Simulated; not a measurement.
Given:

```xyz
10
Lattice="7.8201 -2.0951 0.0000 7.8201 2.0951 0.0000 -0.7384 0.0000 10.5728" Properties=species:S:1:pos:R:3 pbc="T T T"
Te     0.6213     0.0000     3.0312
Te    14.2805     0.0000     7.5417
Te    11.9634     0.0000     3.3883
Te     2.9383     0.0000     7.1846
Te     5.6603     0.0000     0.1778
Te     9.2414     0.0000    10.3950
As     9.5693     0.0000     4.4175
As     5.3324     0.0000     6.1554
As     3.2260     0.0000     1.4628
As    11.6757     0.0000     9.1100
```

No spin polarisation.

Calculations: r2SCAN (PAW; 500 eV plane waves; spin-orbit coupling left out), earlier PAW set. Settings: 9×9×4 k-points, 0.05 eV Fermi–Dirac smearing.

Predict the pressure and space group.


- Pressure (mean of the normal stresses, compression positive): -1.70 GPa
- Space group: C2/m (No. 12)

The cells carry an imposed strain or load. No phonon test of stability was made. The cell was made from Te3As2 (space group C2/m, No. 12; made of chains) by this change: isotropic strain +3.99 %. No dispersion term is included, though the crystal is made of layers, chains or molecules, so its spacings can come out too wide.
